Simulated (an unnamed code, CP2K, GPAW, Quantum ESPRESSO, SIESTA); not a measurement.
**One structure in several programs: a (100) slab of Au (cut from a parent of space group no. 225; 4 atoms in the cell)**

Self-consistent single point, at a second geometry (atoms moved at random). First geometry:

```xyz
4
Lattice="2.9690 0.0000 0.0000 -2.9690 2.9690 0.0000 0.0000 0.0000 22.2569" Properties=species:S:1:pos:R:3 pbc="T T T"
Au     0.0000     0.0000    10.0856
Au     1.4845     1.4845     8.0000
Au     0.0000     0.0000    14.2569
Au     1.4845     1.4845    12.1713
```

Second geometry:
```xyz
4
Lattice="2.9690 0.0000 0.0000 -2.9690 2.9690 0.0000 0.0000 0.0000 22.2569" Properties=species:S:1:pos:R:3 pbc="T T T"
Au    -0.0144     0.0174    10.0845
Au     1.5191     1.4838     8.0086
Au    -0.0254     0.0189    14.2741
Au     1.4897     1.4489    12.1465
```

Shared settings, as the unnamed code writes them: kpoints.mp_grid.grid = 10 10 1; scf.occupations.method = gaussian; scf.occupations.width = 0.136 eV. Potentials and cutoffs stand in the table.

```json
[
 {"code": "Quantum ESPRESSO", "model": "PBE, SSSP 1.1.2 efficiency (PBE) pseudopotentials", "ΔF from the first geometry (meV/atom)": "2.9", "largest force (eV/Å)": "0.416", "cutoff": "60 Ry"},
 {"code": "unnamed code", "model": "PBE, PAW files", "ΔF from the first geometry (meV/atom)": "2.9", "largest force (eV/Å)": "0.384", "cutoff": "420 eV"},
 {"code": "SIESTA", "model": "GGA PBE, numerical atomic orbitals TZP, PseudoDojo PBE standard norm-conserving potentials (rewritten from UPF to PSML)", "ΔF from the first geometry (meV/atom)": "4.4", "largest force (eV/Å)": "0.671", "cutoff": "grid 300 Ry"},
 {"code": "CP2K", "model": "PBE, GPW, DZVP-MOLOPT-SR-GTH basis, GTH-PBE potentials (GTH_POTENTIALS)", "ΔF from the first geometry (meV/atom)": "2.6", "largest force (eV/Å)": "0.303", "cutoff": "grid 500 Ry"},
 {"code": "GPAW", "model": "PBE, GPAW PAW datasets PBE (gpaw-data 1.0.1)", "ΔF from the first geometry (meV/atom)": "2.9", "largest force (eV/Å)": "0.308", "cutoff": "550 eV"}
]
```

Size of the force on each atom (eV/Å): Sizes of forces hide their directions.

```tsv
code	Au1	Au2	Au3	Au4
Quantum ESPRESSO	0.149	0.284	0.416	0.266
unnamed code	0.154	0.250	0.384	0.274
SIESTA	0.235	0.509	0.671	0.374
CP2K	0.162	0.072	0.139	0.303
GPAW	0.176	0.163	0.301	0.308
```

On the unnamed code's run: spin-orbit coupling is off.

The spread over the programs that give each value: ΔF from the first geometry within 1.8 meV/atom; largest force within 0.368 eV/Å.

SIESTA and CP2K use small atom-centred bases, whose incompleteness enters pressures, forces and empty levels differently from a plane-wave cutoff. In the force vectors, SIESTA (by 0.287), CP2K (by 0.288) and GPAW (by 0.092) lie more than 0.08 eV/Å from the median of the plane-wave programs.

The starting cell comes from a database of computed structures (which also holds hypothetical and non-ambient phases and stackings), without a prior relaxation at this level. The slab is cut from that crystal, and its faces are unrelaxed. Its lattice was rescaled in the plane by a random factor within 2.5 % of one. For this run, on top of that: atoms moved at random.

Keys are those of the unnamed code.
